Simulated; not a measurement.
Consider this model of amorphous Ge₂₈Se₂₈H₂. The frame is taken from the quench, at a set temperature of 300 K (mean kinetic temperature of the stretch 329 K), run with the CHGNet potential and a short-range wall. The volume is set by the preparation, not predicted. It is a model cell: composition and starting density were chosen by hand, and all elements were melted together. Levels lie close to the Fermi energy in this frame, and no moments were tried. The stretch lasted under a few ps.

```xyz
58
Lattice="11.2819 0.0000 0.0000 0.0000 11.2819 0.0000 0.0000 0.0000 11.2819" Properties=species:S:1:pos:R:3 pbc="T T T"
Ge     4.0221     3.8180     3.9665
Ge    11.0722     4.2218     8.4100
Ge     1.6670     2.6143    10.2883
Ge    10.9521     6.5866     5.8842
Ge     6.0618     6.2900     7.4114
Ge     5.9160     8.4947     1.6776
Ge     3.5883     8.8862     3.9427
Ge     1.4964    11.0331     8.4709
Ge     8.4763     9.3178     6.0024
Ge     7.9855     0.5379     0.0790
Ge     6.6516     3.2354     7.0893
Ge     9.7174     3.8746     4.1458
Ge     7.3925     3.6766     0.2872
Ge     3.2441     7.4395     1.8964
Ge     8.6121     6.8452     2.7254
Ge     0.3716     5.8248     1.8767
Ge     7.7473     2.3652     2.6083
Ge     4.1417     8.4730     8.4848
Ge     5.4554     6.0232     2.9334
Ge     0.1493     0.1600    10.6688
Ge     3.3938    10.0184     0.6974
Ge    10.3131     8.6381     7.8478
Ge     0.2465     9.0382     4.9470
Ge    11.2418     1.4056     5.2296
Ge     3.9157     4.8814     9.9909
Ge     5.6679     0.6043     4.4032
Ge     0.1540     7.9551     9.9578
Ge     7.1203    10.0604     7.9785
Se     9.4633    10.4716     4.2356
Se     8.3392     6.8696     5.5075
Se    10.1905     2.1993     2.5523
Se     9.4708    11.1477     7.7782
Se     1.7753     6.4564    11.1995
Se     1.7567     1.9338     7.7189
Se    10.4333     2.5383    10.1480
Se     2.1441     9.8853     5.8770
Se     3.2120     1.4762     3.9329
Se     5.9900     0.9693     1.2443
Se     6.7329     4.3079     4.0491
Se    10.1109     9.6513     0.3616
Se     9.4761     5.5783     0.9212
Se     5.7518     0.9523     6.7566
Se     0.8953     4.9396     4.1204
Se     3.7715     4.3091     1.6441
Se     4.3382     4.5242     7.3848
Se     3.8125    10.7544     9.6324
Se     7.0222     2.3001     9.6657
Se     5.6484     6.6307    10.0179
Se     9.5777     6.2791     8.6805
Se     4.1028     6.6973     5.0006
Se     9.5572     3.0011     6.3309
Se     6.2420     9.4309     3.8970
Se     0.8405     8.2863     2.6888
Se     1.9740     7.3910     8.2758
Se     1.9028     0.7348     0.9749
Se     7.3779     9.5749    10.5145
H      5.0430     8.4868     7.2654
H      6.3411     4.7995     0.3452
```

Calculation: PBE-D3(BJ), scalar-relativistic without spin-orbit coupling, PAW (unnamed code default set, large-core Se) (plane waves to 420 eV). Sampling: one k-point at (1/4, 1/4, 1/4); Fermi-Dirac width 0.05 eV; no spin polarisation. One k-point is coarse where levels lie close to the Fermi energy, as here: forces can move by some tenths of an eV/Å on a denser mesh.

Question: What static pressure (without the ions' kinetic part) does the frame have on this sampling and cutoff?

Answer: 1.86 GPa

Question: Give the DFT forces beside those of the CHGNet potential, and the mean absolute difference of the components.

Answer: 
```
atom     Fx     Fy     Fz  Fx CHGNet  Fy CHGNet  Fz CHGNet
----  -----  -----  -----  ---------  ---------  ---------
Ge1   -0.69  -0.83   1.13      -0.32      -0.62       0.20
Ge2    0.25   0.03  -0.71       0.40       0.07      -0.43
Ge3    0.68   0.91  -0.15       0.13       0.17      -0.11
Ge4   -0.01   0.24   0.11       0.01       0.47      -0.01
Ge5    0.24   0.18  -0.15       0.14       0.06       0.12
Ge6    0.85   0.07  -0.78      -0.06      -0.20      -0.49
Ge7    0.34   0.57   0.76       0.18       0.04       0.38
Ge8   -0.55  -1.29   0.08      -0.39      -0.57       0.61
Ge9   -0.57  -0.68   0.29      -0.07      -0.18       0.46
Ge10   0.80  -0.35  -0.51       0.35      -0.29      -0.13
Ge11   0.12   0.14   0.24       0.02       0.35      -0.07
Ge12   0.12   2.53  -0.34       0.30       0.88      -0.39
Ge13   0.70  -0.60   0.73      -0.28      -0.01       0.42
Ge14  -0.60   0.05  -0.55       0.01       0.07      -0.20
Ge15  -0.73   1.01   0.32      -0.20       0.49       0.21
Ge16   0.60   0.17   0.58       0.15       0.18       0.58
Ge17  -1.43  -0.46  -0.33      -0.49       0.13      -0.41
Ge18  -1.06  -0.12   2.13       0.06      -0.27       0.50
Ge19  -0.28   0.82  -0.55      -0.11       0.43      -0.59
Ge20  -0.58  -0.75  -0.63       0.03      -0.46      -0.46
Ge21   0.49   0.32   0.10       0.18      -0.15      -0.01
Ge22   0.09   1.06  -0.45       0.06       0.32      -0.18
Ge23  -1.42  -1.21  -0.41      -1.32      -1.04      -0.13
Ge24   0.05  -0.39   0.19      -0.01      -0.12      -0.17
Ge25  -0.36  -0.34  -0.09       0.17      -0.25       0.05
Ge26   0.03   0.91  -1.45      -0.46       0.55      -0.64
Ge27  -0.60   0.08   0.48      -0.18       0.44       0.18
Ge28  -0.14   0.79   0.31       0.36       0.27       0.21
Se29   1.01   0.44  -0.98       0.64       0.35      -0.25
Se30   0.65  -0.62  -0.46       0.00      -0.19       0.19
Se31   1.19  -1.14  -0.57       0.42      -0.47      -0.13
Se32   0.01  -0.04   0.82      -0.15      -0.35       0.16
Se33   0.29  -0.58  -0.61      -0.07      -0.37       0.11
Se34   0.29   0.84  -0.18       0.08       0.74      -0.50
Se35  -0.20   0.05   0.77      -0.17       0.16       0.32
Se36   1.46   0.74   0.19       1.11       0.63       0.29
Se37   0.41  -0.44   0.26       0.45       0.02       0.35
Se38  -1.24  -0.38   0.79      -0.46       0.15       0.58
Se39   0.24  -0.59   0.34       0.28      -0.62       0.36
Se40   0.46  -0.07   0.42       0.40       0.14       0.03
Se41  -0.44  -0.42  -0.96      -0.08      -0.26      -0.84
Se42  -0.13  -0.43   1.13      -0.24      -0.31       0.23
Se43  -0.27  -0.66   0.45      -0.10      -0.11       0.20
Se44   0.41   0.60  -0.58       0.35       0.28      -0.21
Se45  -0.41  -0.42   0.06      -0.11      -0.42       0.15
Se46   0.45  -0.60  -0.50       0.31       0.01      -0.25
Se47  -0.28   0.27  -0.77      -0.16       0.00      -0.18
Se48  -0.27   1.18  -0.25      -0.19       0.26      -0.27
Se49  -0.56  -0.17   0.70      -0.21      -0.13       0.34
Se50  -0.13   0.05  -0.08      -0.04       0.25      -0.21
Se51   0.46  -0.69   1.14      -0.11      -0.23       0.76
Se52  -0.26   0.07   0.87      -0.21      -0.05       0.42
Se53  -0.14   0.14  -0.93      -0.03       0.13      -0.40
Se54   0.85  -0.43  -0.52       0.30      -0.01      -0.63
Se55   0.03   0.22   0.61      -0.16       0.14       0.26
Se56  -0.41  -0.27  -0.36      -0.45      -0.19      -0.24
H57    0.63  -0.04  -0.97      -0.23       0.03      -0.18
H58   -0.43   0.51  -0.18       0.21      -0.30       0.06
```
(forces in eV/Å)
Mean absolute difference 0.339 eV/Å against an r.m.s. DFT component of 0.65 eV/Å.
